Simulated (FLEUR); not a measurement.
## Several settings converged on ZrB2 (P6mm, 3 atoms in the cell)

```
ZrB2
1.0
    1.59292    -2.75903     0.00000
    1.59292     2.75903     0.00000
    0.00000     0.00000     3.54765
Zr B
1 2
Cartesian
  0.00000   0.00000   0.05000
  1.59292   0.91968   1.77382
  1.59292  -0.91968   1.77382
```

Base method: PBE, all-electron FLAPW (FLEUR), scalar-relativistic valence in FLEUR.

Base settings: Kmax = 3.8 1/bohr; GmaxXC = 11.4 1/bohr; xcFunctional = pbe; jspins = 1; l_soc = F; mode = hist; fermiSmearingEnergy = 0.00367493 Htr; mesh (inpgen div1-3) = 6 6 4; inpgen gamma flag = true; Gmax = 11.4 1/bohr.

Core times come from one kind of shared machine, to one figure; runs under 30 s give none.

**The k-point mesh at a smearing width of 0.02 eV**

In this ladder: fermiSmearingEnergy = 0.00073499 Htr. Moved along: kpt_gamma.

Only quantities that move along the ladder and can be compared are tabulated.

| kpt_div | free energy less the last step's (meV/atom) | core time / last (rough) |
|---|---|---|
| 4 4 3 | 18.03 | – |
| 9 9 7 | 2.84 | 0.1 |
| 13 13 10 | -0.42 | 0.2 |
| 16 16 12 | -0.51 | 0.4 |
| 23 23 18 | 0.00 | 1 |

Coarsest kpt_div that holds the free energy within 5 meV/atom of the last step, with all finer ones: 9 9 7, at about 0.1 of the last step's time; the step before is off by 18 meV/atom.

**The k-point mesh at a smearing width of 0.3 eV**

In this ladder: fermiSmearingEnergy = 0.0110248 Htr. Moved along: kpt_gamma.

Only quantities that move along the ladder and can be compared are tabulated.

| kpt_div | free energy less the last step's (meV/atom) | core time / last (rough) |
|---|---|---|
| 4 4 3 | 12.19 | – |
| 6 6 5 | 4.77 | 0.05 |
| 9 9 7 | 0.26 | 0.06 |
| 13 13 10 | -0.11 | 0.2 |
| 16 16 12 | -0.02 | 0.3 |
| 23 23 18 | 0.00 | 1 |

Coarsest kpt_div that holds the free energy within 1 meV/atom of the last step, with all finer ones: 9 9 7, at about 0.06 of the last step's time; the step before is off by 4.8 meV/atom.

On the base run: the starting cell has typed, rounded lattice constants, without a prior relaxation at this level. Its lattice was rescaled by up to half a per cent. One atom was moved a little off its site on purpose. Values depend on the basis (sphere radii, cutoffs, local orbitals), which need not be converged.

Left out of this page: 1 run of the series failed or unconverged.
